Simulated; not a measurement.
Electronic density of states of amorphous Te₆₄, density 6.56 g/cm³, on a 2×2×2 Γ-centred mesh with a Gaussian width of 0.1 eV; energies count from the Fermi level. Cell and mesh are small, so fine structure isn't converged. The numbers are results of PBE-D3(BJ), scalar-relativistic without spin-orbit coupling, PAW (unnamed code default set, large-core Te) (plane waves to 420 eV), not measurements. Sampling: a 2×2×2 Γ-centred mesh; Fermi-Dirac width 0.05 eV; no spin polarisation. The levels at the Fermi energy are partly filled. A closed spacing in one fast-quenched cell at PBE doesn't show the material to be a metal.

The cell was made by melting and quenching with the CHGNet potential and then relaxed with DFT. The hot cell started wider than the set density and was brought back towards it in steps. It is the lowest in DFT energy of 4 quenches. It is a model cell: composition and starting density were chosen by hand, and all elements were melted together. The geometry includes D3(BJ) dispersion. Its density started from a set value of 5.60 and ended at 6.56 g/cm³. The quench (nominally 33 K/ps over its main leg) was far faster than any real one, so the model tends to hold more defects than a real film. A cell of this size samples the disorder only roughly. The volume was free in the relaxation, at fixed shape. On a 2×2×2 Γ-centred mesh force components of up to 0.34 eV/Å stay, since the relaxation ran on one k-point at (1/4, 1/4, 1/4).

```tsv
E - EF (eV)	states/(eV atom)
-12.00	0.52
-11.90	0.55
-11.80	0.56
-11.70	0.56
-11.60	0.56
-11.50	0.55
-11.40	0.52
-11.30	0.51
-11.20	0.48
-11.10	0.42
-11.00	0.41
-10.90	0.48
-10.80	0.48
-10.70	0.44
-10.60	0.42
-10.50	0.42
-10.40	0.43
-10.30	0.53
-10.20	0.48
-10.10	0.47
-10.00	0.49
-9.90	0.47
-9.80	0.46
-9.70	0.44
-9.60	0.42
-9.50	0.41
-9.40	0.38
-9.30	0.33
-9.20	0.23
-9.10	0.08
-9.00	0.01
-8.90	0.00
-8.80	0.00
-8.70	0.00
-8.60	0.00
-8.50	0.00
-8.40	0.00
-8.30	0.00
-8.20	0.00
-8.10	0.00
-8.00	0.00
-7.90	0.00
-7.80	0.00
-7.70	0.00
-7.60	0.00
-7.50	0.00
-7.40	0.00
-7.30	0.00
-7.20	0.00
-7.10	0.00
-7.00	0.00
-6.90	0.00
-6.80	0.00
-6.70	0.00
-6.60	0.00
-6.50	0.00
-6.40	0.00
-6.30	0.00
-6.20	0.00
-6.10	0.00
-6.00	0.01
-5.90	0.07
-5.80	0.19
-5.70	0.34
-5.60	0.50
-5.50	0.56
-5.40	0.59
-5.30	0.64
-5.20	0.66
-5.10	0.66
-5.00	0.73
-4.90	0.78
-4.80	0.72
-4.70	0.71
-4.60	0.73
-4.50	0.76
-4.40	0.82
-4.30	0.80
-4.20	0.78
-4.10	0.73
-4.00	0.69
-3.90	0.74
-3.80	0.83
-3.70	0.80
-3.60	0.74
-3.50	0.72
-3.40	0.72
-3.30	0.75
-3.20	0.76
-3.10	0.69
-3.00	0.64
-2.90	0.63
-2.80	0.64
-2.70	0.67
-2.60	0.62
-2.50	0.62
-2.40	0.68
-2.30	0.72
-2.20	0.73
-2.10	0.70
-2.00	0.73
-1.90	0.75
-1.80	0.79
-1.70	0.77
-1.60	0.76
-1.50	0.78
-1.40	0.80
-1.30	0.75
-1.20	0.75
-1.10	0.77
-1.00	0.76
-0.90	0.75
-0.80	0.77
-0.70	0.71
-0.60	0.70
-0.50	0.66
-0.40	0.52
-0.30	0.51
-0.20	0.51
-0.10	0.44
0.00	0.37
0.10	0.41
0.20	0.50
0.30	0.56
0.40	0.57
0.50	0.62
0.60	0.65
0.70	0.68
0.80	0.70
0.90	0.70
1.00	0.79
1.10	0.76
1.20	0.72
```
